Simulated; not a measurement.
Consider this model of liquid or glassy (it is in mid-quench) silicon oxynitride (Si₃₀N₃₈O₃). The frame is taken from the quench, at a set temperature of 2392 K (mean kinetic temperature of the ramp that ends there 2820 K), run with the CHGNet potential and a short-range wall. O and N atoms were pushed apart under 1.9 Å during the dynamics, to hinder bonds among them. The volume is set by the preparation, not predicted. It is a model cell: composition and starting density were chosen by hand, and all elements were melted together. The stretch lasted under a few ps.

```
N38O3Si30
1.0
    9.30772     0.00000     0.00000
    0.00000     9.30772     0.00000
    0.00000     0.00000     9.30772
Si N O
30 38 3
Direct
  0.12909   0.08367   0.99500
  0.72188   0.06409   0.80987
  0.66226   0.37927   0.90643
  0.13882   0.55917   0.61645
  0.80404   0.80484   0.34842
  0.27698   0.75027   0.14110
  0.17939   0.81631   0.84155
  0.68829   0.32311   0.60438
  0.90832   0.07614   0.58742
  0.91590   0.27439   0.86270
  0.72069   0.68662   0.00553
  0.70756   0.85067   0.67499
  0.26788   0.30362   0.85671
  0.76330   0.17579   0.12348
  0.41556   0.36565   0.63964
  0.26957   0.52730   0.35857
  0.49129   0.25285   0.36494
  0.00630   0.59893   0.23289
  0.30851   0.83718   0.53970
  0.21137   0.07609   0.62572
  0.76875   0.45142   0.39292
  0.47445   0.47341   0.14703
  0.40678   0.18717   0.09801
  0.41490   0.93313   0.86904
  0.97388   0.75124   0.95283
  0.51862   0.78227   0.26136
  0.25672   0.98797   0.27464
  0.80552   0.55568   0.67452
  0.02607   0.25555   0.30047
  0.79299   0.11282   0.34757
  0.10430   0.27405   0.95264
  0.09272   0.67002   0.80996
  0.58921   0.30580   0.77058
  0.60611   0.21224   0.05408
  0.73394   0.67899   0.78706
  0.39053   0.60552   0.24094
  0.58260   0.52626   0.00673
  0.54756   0.87423   0.51409
  0.95149   0.13224   0.40606
  0.68075   0.49498   0.55887
  0.90214   0.61573   0.07014
  0.29630   0.91213   0.70995
  0.32479   0.05638   0.97532
  0.80878   0.44288   0.80089
  0.88114   0.61864   0.34775
  0.27185   0.45474   0.71454
  0.58018   0.93742   0.80032
  0.60124   0.38981   0.27786
  0.14058   0.10346   0.19947
  0.39275   0.15634   0.27380
  0.11013   0.43516   0.29420
  0.35267   0.32493   0.01272
  0.83752   0.96811   0.71759
  0.10309   0.74331   0.18172
  0.86662   0.26121   0.68050
  0.40850   0.38071   0.45755
  0.69365   0.74768   0.18594
  0.32993   0.19326   0.70769
  0.22718   0.65891   0.50274
  0.60336   0.73482   0.44432
  0.82950   0.12332   0.93956
  0.33761   0.78654   0.94438
  0.83465   0.91455   0.49882
  0.38568   0.87853   0.20558
  0.66271   0.19220   0.45611
  0.72404   0.98676   0.21851
  0.25233   0.97930   0.45595
  0.05126   0.90327   0.93744
  0.89119   0.28866   0.19434
  0.05663   0.12374   0.66902
  0.95468   0.50718   0.60497
```

Calculation: PBE, scalar-relativistic without spin-orbit coupling (plane waves to 420 eV, PAW). Sampling: the zone centre alone; Fermi-Dirac width 0.1 eV; no spin polarisation.

Question: What static pressure (without the ions' kinetic part) does the frame have on this sampling and cutoff?

Answer: 4.79 GPa

Question: Which atoms bear the largest forces, and how large is the r.m.s. force component?

Answer: N44 (12.00 eV/Å along [0.04, -0.37, 0.93]), N33 (8.79 eV/Å along [-0.54, -0.25, -0.80]), Si4 (8.44 eV/Å along [-0.39, -0.19, 0.90]), Si17 (8.12 eV/Å along [0.88, 0.43, 0.19]), Si26 (7.87 eV/Å along [0.79, -0.40, 0.46]), Si30 (7.67 eV/Å along [-0.79, -0.55, 0.28]), N68 (7.32 eV/Å along [0.33, 0.94, 0.08]), N55 (7.05 eV/Å along [-0.41, -0.70, -0.58]). The r.m.s. component is 2.72 eV/Å.
